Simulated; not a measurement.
System: NaNbO3 (P4/mbm, No. 127, 10 atoms in the cell; start mp-4419; a measured phase of this formula has another space group). Method: dielectric-dependent PBEsol hybrid (plane waves, PAW).

Numerical settings: plane-wave cutoff 460 eV, 4×4×6 k mesh (along the axes of the cell as run), Fermi–Dirac smearing 0.01 eV, no spin polarisation, scalar-relativistic PAW data made under PBE.

Cell (relaxed with PBEsol):

Space group P4/mbm (No. 127); a = 5.477 Å, b = 5.477 Å, c = 3.955 Å, α = 90.00°, β = 90.00°, γ = 90.00°

```
atom  site  symmetry       x       y       z
----  ----  --------  ------  ------  ------
Na      2c      m.mm  0.0000  0.5000  0.5000
Nb      2a     4/m..  0.0000  0.0000  0.0000
O       4g      m.2m  0.1980  0.3020  0.0000
O       2b     4/m..  0.5000  0.5000  0.5000
```

What does this level give for the band gap, smallest direct gap on the k points sampled and direct gap at Γ?


* **band gap**: 2.94 eV (on the SCF k mesh)
* **smallest direct gap on the k points sampled**: 3.27 eV
* **direct gap at Γ**: 3.54 eV

Note: cell and atoms aren't relaxed at this level (largest force component 0.08 eV/Å, pressure -3.5 GPa).

Spin–orbit coupling is not included.

The computed numbers hold no vibrational or temperature effects.

Cost on a shared machine: very roughly 5 core-minutes.

A start named mp-… is a Materials Project structure, which need not be a measured phase.
